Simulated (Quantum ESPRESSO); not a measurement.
**Input and output of a self-consistent single point for SrSi (Cmcm, 4 atoms in the cell) (Quantum ESPRESSO)**

Method of the run: PBEsol, GBRV 1.5 ultrasoft (PBESOL) pseudopotentials (plane waves; Quantum ESPRESSO).

Input as run:

```fortran
&CONTROL
    calculation = 'scf',
    prefix = 'pwscf',
    outdir = './work',
    pseudo_dir = './',
    tprnfor = .true.,
    tstress = .true.,
/
&SYSTEM
    ibrav = 9,
    celldm(1) = 9.12737718,
    celldm(2) = 2.3457556936,
    celldm(3) = 0.8364389234,
    nat = 4,
    ntyp = 2,
    ecutwfc = 40,
    ecutrho = 200,
    occupations = 'smearing',
    smearing = 'mp',
    degauss = 0.0073499,
/
&ELECTRONS
    conv_thr = 1e-8,
    mixing_beta = 0.7,
/
ATOMIC_SPECIES
Sr    87.6200  sr_pbesol_v1.uspp.F.UPF
Si    28.0850  si_pbesol_v1.uspp.F.UPF
ATOMIC_POSITIONS {crystal}
Sr   -0.64000000    0.36000000   -0.25000000
Sr   -0.36000000    0.64000000   -0.75000000
Si   -0.93400000    0.06600000   -0.25000000
Si   -0.06600000    0.93400000   -0.75000000
K_POINTS {automatic}
6 6 7  0 0 0
```

Log, with long lists cut:

```
     G-vector sticks info
     --------------------
     sticks:   dense  smooth     PW     G-vecs:    dense   smooth      PW
     Sum        1561    1249    381                35667    25495    4345

     bravais-lattice index     =            9
     lattice parameter (alat)  =       9.1274  a.u.
     unit-cell volume          =     745.9763 (a.u.)^3
     number of atoms/cell      =            4
     number of atomic types    =            2
     number of electrons       =        28.00
     number of Kohn-Sham states=           18
     kinetic-energy cutoff     =      40.0000  Ry
     charge density cutoff     =     200.0000  Ry
     scf convergence threshold =      1.0E-08
     mixing beta               =       0.7000
     number of iterations used =            8  plain     mixing
     Exchange-correlation= SLA  PW   PSX  PSC
                           (   1   4  10   8   0   0   0)

     crystal axes: (cart. coord. in units of alat)
               a(1) = (   0.500000   1.172878   0.000000 )
               a(2) = (  -0.500000   1.172878   0.000000 )
               a(3) = (   0.000000   0.000000   0.836439 )

     reciprocal axes: (cart. coord. in units 2 pi/alat)
               b(1) = (  1.000000  0.426302 -0.000000 )
               b(2) = ( -1.000000  0.426302  0.000000 )
               b(3) = (  0.000000 -0.000000  1.195545 )

     ./sr_pbesol_v1.uspp.F.UPF
     Pseudo is Ultrasoft + core correction, Zval = 10.0
     Using radial grid of  883 points,  6 beta functions with:
     Q(r) pseudized with  6 coefficients,  rinner =    1.400   1.400   1.400
                                                       1.400   1.400

     ./si_pbesol_v1.uspp.F.UPF
     Pseudo is Ultrasoft + core correction, Zval =  4.0
     Using radial grid of  899 points,  6 beta functions with:
     Q(r) pseudized with  8 coefficients,  rinner =    0.900   0.900   0.900
                                                       0.900   0.900

     atomic species   valence    mass     pseudopotential
     Sr               10.00    87.62000     Sr( 1.00)
     Si                4.00    28.08500     Si( 1.00)

      8 Sym. Ops., with inversion, found ( 4 have fractional translation)

   Cartesian axes

     site n.     atom                  positions (alat units)
         1        Sr     tau(   1) = (  -0.5000000  -0.3284058  -0.2091097  )
         2        Sr     tau(   2) = (  -0.5000000   0.3284058  -0.6273292  )
         3        Si     tau(   3) = (  -0.5000000  -1.0180580  -0.2091097  )
         4        Si     tau(   4) = (  -0.5000000   1.0180580  -0.6273292  )

     number of k points=    52  Methfessel-Paxton smearing, width (Ry)=  0.0073
                       cart. coord. in units 2pi/alat
        k(    1) = (   0.0000000   0.0000000   0.0000000), wk =   0.0079365
        k(    2) = (   0.0000000   0.0000000   0.1707921), wk =   0.0158730
        k(    3) = (   0.0000000   0.0000000   0.3415842), wk =   0.0158730
   [... 49 lines left out ...]

     Dense  grid:    35667 G-vectors     FFT dimensions: (  54,  54,  36)

     Smooth grid:    25495 G-vectors     FFT dimensions: (  48,  48,  32)

     Initial potential from superposition of free atoms

     starting charge      27.9372, renormalised to      28.0000

     negative rho (up, down):  1.245E-01 0.000E+00

     Self-consistent Calculation

     iteration #  1     ecut=    40.00 Ry     beta= 0.70
     Davidson diagonalization with overlap
     ethr =  1.00E-02,  avg # of iterations =  2.9

     Threshold (ethr) on eigenvalues was too large:
     Diagonalizing with lowered threshold

     Davidson diagonalization with overlap
     ethr =  9.32E-04,  avg # of iterations =  1.5

     negative rho (up, down):  1.260E-01 0.000E+00

     total energy              =    -159.27711023 Ry
     estimated scf accuracy    <       0.26731945 Ry

     iteration #  2     ecut=    40.00 Ry     beta= 0.70
     Davidson diagonalization with overlap
     ethr =  9.55E-04,  avg # of iterations =  3.7

     negative rho (up, down):  1.276E-01 0.000E+00

     total energy              =    -159.32672396 Ry
     estimated scf accuracy    <       0.29518977 Ry

     iteration #  3     ecut=    40.00 Ry     beta= 0.70
     Davidson diagonalization with overlap
     ethr =  9.55E-04,  avg # of iterations =  2.1

     negative rho (up, down):  1.286E-01 0.000E+00

     total energy              =    -159.38653150 Ry
     estimated scf accuracy    <       0.00565787 Ry

   [... 3 blocks of this kind left out ...]

     iteration #  7     ecut=    40.00 Ry     beta= 0.70
     Davidson diagonalization with overlap
     ethr =  3.90E-09,  avg # of iterations =  4.5

     negative rho (up, down):  1.289E-01 0.000E+00

     total energy              =    -159.38852909 Ry
     estimated scf accuracy    <       0.00000005 Ry

     iteration #  8     ecut=    40.00 Ry     beta= 0.70
     Davidson diagonalization with overlap
     ethr =  1.80E-10,  avg # of iterations =  3.9

     negative rho (up, down):  1.289E-01 0.000E+00

     End of self-consistent calculation

          k = 0.0000 0.0000 0.0000 (  3179 PWs)   bands (ev):

   -27.6666 -27.6168  -9.9715  -9.7683  -9.7010  -9.6865  -9.5770  -9.5328
    -1.8868   2.5450   5.5011   5.6257   6.0959   7.3719   8.7628   8.7672
    10.2843  11.1256

          k = 0.0000 0.0000 0.1708 (  3197 PWs)   bands (ev):

   -27.6621 -27.6172  -9.9486  -9.7596  -9.7208  -9.6989  -9.5920  -9.5836
    -1.6989   2.5123   5.0670   5.6700   5.6804   8.2149   8.3425   8.7368
     9.7954  10.2203

   [... 50 blocks of this kind left out ...]

     the Fermi energy is     7.7499 ev

!    total energy              =    -159.38852911 Ry
     estimated scf accuracy    <          2.7E-09 Ry
     smearing contrib. (-TS)   =       0.00009693 Ry
     internal energy E=F+TS    =    -159.38862604 Ry

     The total energy is F=E-TS. E is the sum of the following terms:
     one-electron contribution =     -29.16531004 Ry
     hartree contribution      =      23.45393561 Ry
     xc contribution           =     -44.77407519 Ry
     ewald contribution        =    -108.90317642 Ry

     convergence has been achieved in   8 iterations

     negative rho (up, down):  1.289E-01 0.000E+00

     Forces acting on atoms (cartesian axes, Ry/au):

     atom    1 type  1   force =    -0.00000000    0.00480276    0.00000000
     atom    2 type  1   force =    -0.00000000   -0.00480276    0.00000000
     atom    3 type  2   force =    -0.00000000   -0.01178495    0.00000000
     atom    4 type  2   force =     0.00000000    0.01178495    0.00000000

     Total force =     0.017997     Total SCF correction =     0.000156

     negative rho (up, down):  1.289E-01 0.000E+00
          total   stress  (Ry/bohr**3)                   (kbar)     P=      -17.04
  -0.00012596   0.00000000   0.00000000          -18.53        0.00        0.00
   0.00000000  -0.00011751   0.00000000            0.00      -17.29        0.00
   0.00000000   0.00000000  -0.00010398            0.00        0.00      -15.30

   JOB DONE.
```

The run converged in 8 iterations.

The starting cell comes from a database of published, mostly measured structures (it also holds non-ambient and calculated ones), without a prior relaxation at this level.

Cost on one core of a shared machine: roughly 60 s.
